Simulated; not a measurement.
```xyz
2
Lattice="0.0000 3.2745 3.3073 3.2745 0.0000 3.3073 3.2745 3.2745 0.0000" Properties=species:S:1:pos:R:3 pbc="T T T"
K      0.0000     0.0000     0.0000
Br     3.2745     3.2745     3.3073
```

No spin polarisation.

Method: PBEsol, no spin-orbit coupling. k-mesh 9×9×9 (Γ-centred); smearing 0.05 eV (Fermi–Dirac).

What stress (xx, yy, zz, yz, xz, xy; compression positive) does the calculation give?

(-0.04, -0.04, -0.33, 0.00, 0.00, 0.00) GPa.

Predict the electron mass.

0.37 mₑ (at Γ).

What valence-band top at Γ (three highest levels, from the VBM) does the calculation give?

0.00, 0.00, -0.01 eV.

What is the computed space group?

I4/mmm (No. 139).

The levels and masses belong to the bands next to the band gap. The cells carry an imposed strain or load. Masses are band curvatures over ±0.01 Å⁻¹ around the edge. No phonon test of stability was made. The cell was made from KBr in the rock salt structure (space group Fm-3m, No. 225) by this change: uniaxial strain ε_zz = +1.00 %.
